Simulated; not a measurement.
HgS under a change: Hg vacancy

The parent structure is a 12-atom supercell of HgS (space group P3_221, No. 154; a = 4.465 Å, c = 9.758 Å; made of chains) at its relaxed geometry.

Now apply this change: one Hg atom is removed, atoms relaxed at fixed cell.

The values are results of PBE (PAW, no spin-orbit coupling), not measurements. Settings: 3×6×3 k-points, 0.01 eV Fermi–Dirac smearing.

The pressure goes from zero to -0.5 GPa and the energy gained by relaxation comes out as 0.25 eV. The largest displacement of a host atom from its site in the perfect cell comes out as 0.55 Å.

The magnetic state is the one reached from the starting moments; the real material's order can differ, and small cells can't hold many antiferromagnetic ones. The cell is small, so the values are those of an ordered compound at a high defect concentration; dilute-limit values will differ. The mesh was chosen for an insulator and is coarse for the gapless case. The relaxation started from the host's own sites, and the defect cell has no symmetry (P1) before or after it. No dispersion term is included, though the crystal is made of layers, chains or molecules, so its spacings can come out too wide. The defect cell is spin-polarised and ends with 2.0 μB.
